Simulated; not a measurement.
The starting structures come from a database of crystals and need not be the phases stable at ambient conditions.

# Evanescent states of ScCuO2 (P6_3/mmc, not sure to be the ambient phase, 8 atoms a cell, 12.8 Å³ an atom) along the normal of (110)

Computed with r2SCAN (plane waves, PAW).

The gap is the functional's own, uncorrected, and κ follows it; spin-orbit coupling is left out.

Energies count from the valence-band top; κ is the least over a 6×4 mesh across the current.

```
E (eV)  κ (1/Å)  where
------  -------  -----
0.07      0.121  off Γ
0.20      0.189  off Γ
0.33      0.225  off Γ
0.46      0.249  off Γ
0.58      0.267  off Γ
0.71          …  off Γ
0.84          …  off Γ
0.97          …  off Γ
1.10          …  off Γ
1.24          …  off Γ
1.36          …  off Γ
1.50          …  off Γ
1.62          …  off Γ
1.75          …  off Γ
1.89          …  off Γ
2.02      0.266  off Γ
2.15      0.246  off Γ
2.27      0.219  off Γ
2.40      0.177  off Γ
2.54      0.089  off Γ
```

Q: Complete the blanks.

A: 
- 0.71, κ (1/Å): 0.280
- 0.84, κ (1/Å): 0.290
- 0.97, κ (1/Å): 0.297
- 1.10, κ (1/Å): 0.302
- 1.24, κ (1/Å): 0.304
- 1.36, κ (1/Å): 0.304
- 1.50, κ (1/Å): 0.302
- 1.62, κ (1/Å): 0.297
- 1.75, κ (1/Å): 0.290
- 1.89, κ (1/Å): 0.280
